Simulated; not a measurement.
wurtzite GaAs, (0001) cell, strained to GaP -3.0% (GaAs held in this type, which need not be the stable form; held in plane at the lattice of GaP strained by -3 %): strain -7.02 and -7.02 % in plane, +2.94 % along the normal after relaxing.

```
CELL_PARAMETERS angstrom
      3.76515     0.00000     0.00000
     -1.88257     3.26071     0.00000
      0.00000     0.00000     6.87062
ATOMIC_POSITIONS crystal
  Ga 0.33333 0.66667 0.00863
  As 0.33333 0.66667 0.36737
  Ga 0.66667 0.33333 0.50863
  As 0.66667 0.33333 0.86737
```

Methods: PBE (plane waves to 420 eV, PAW); HSE06 (plane waves to 420 eV, PAW); HSE06 with spin-orbit coupling (plane waves to 420 eV, PAW). Geometries and values that name no level are of the first. Values not marked SOC have no spin–orbit coupling; PBE gaps are too small against experiment. Its k-point mesh 6×6×3, Fermi–Dirac width 0.01 eV. HSE06 ran on meshes of its own (6×6×3); its edges and gaps are taken over the mesh and over extra points off it, mostly where PBE has its edges.

All levels ran on one geometry.

```csv
level,mesh,gap (eV),valence edge over the mean potential (eV),conduction edge (eV)
HSE06,6×6×3,0.81,2.55,3.36
HSE06+SOC,6×6×3,0.68,2.68,3.36
```
